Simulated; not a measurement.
## Computed paths: interstitial Be in 2H silicon carbide, charge state +2

System: interstitial Be in 2H silicon carbide (charge state +2). Method: PBE, PAW (plane waves to 420 eV).

Settings: 72 host sites, the relaxed PBE lattice, the Γ point alone, smearing 0.01 eV, spin-restricted, no image-charge correction. Energies are static. The host's phase is taken as given; its stability against other phases was not computed. The charge state is imposed; whether it is stable for some Fermi level was not computed. Sites that were not tried may lie lower.

Barriers: single points on a 2×2×2 k-point mesh shifted by half a step along c at the bands' geometries (they differ from the bands' own by up to 0.11 eV, and are uncertain by about as much).

```csv
Route,Start site over the lowest site run (eV),Hop (Å),Forward barrier (eV),Backward barrier (eV),Neighbours at the start,Neighbours at the saddle,Saddle order,"Forward, on the band's own sampling (eV)"
one Be atom jumps by itself,0.00,2.53,1.63,1.63,3 C at 1.75; 3 Si at 2.19 Å,"3 C at 1.90, 3 C at 2.44; 3 Si at 2.00 Å","inconclusive, on a symmetry element",1.75
```

Paths come from nudged elastic bands with a climbing image.  A band can be held on a symmetry element, so unchecked saddle points there may be too high. A further band (one Be atom jumps by itself, 3.09 Å) gave 1.07 eV forward on its own sampling, 1.07 eV above the lowest site run, but a shoulder points to a second hump between its images, so it is not taken as a result.
